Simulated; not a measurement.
The reference is SnS$_{2}$ in the CdI2 type structure (space group P-3m1, No. 164; layered, stacked along the Cartesian z axis).

```xyz
3
Lattice="3.6694 0.0000 0.0000 -1.8347 3.1778 0.0000 0.0000 0.0000 5.8062" Properties=species:S:1:pos:R:3 pbc="T T T"
Sn     0.0000     0.0000     0.0000
S      0.0000     2.1185     1.4783
S      1.8347     1.0593     4.3279
```

Cartesian axes are those of the cell as printed.

All numbers come from DFT with PBE-D3(BJ), PAW potentials and a 420 eV plane-wave cutoff, without spin-orbit coupling.

For the base:

```
Quantity                Value
-------------------  --------
Volume per atom      22.57 Å³
Band gap              1.27 eV
Smallest direct gap   1.70 eV
```

Now apply this change: uniaxial stress, 8 GPa tension along x, with the cell and atoms free to relax against it.

Q: What happens to the volume per atom, energy relative to the base, band gap and smallest direct gap?

A: The volume per atom increases by 0.70 Å³ to 23.27 Å³; the energy increases by 66 meV/atom; the band gap shrinks by 0.93 eV to 0.34 eV; the smallest direct gap falls by 0.99 eV (1.70 eV → 0.71 eV).

Load acts through the strain it causes; cell and atoms are relaxed under it. Stability under load was not tested beyond the relaxation.
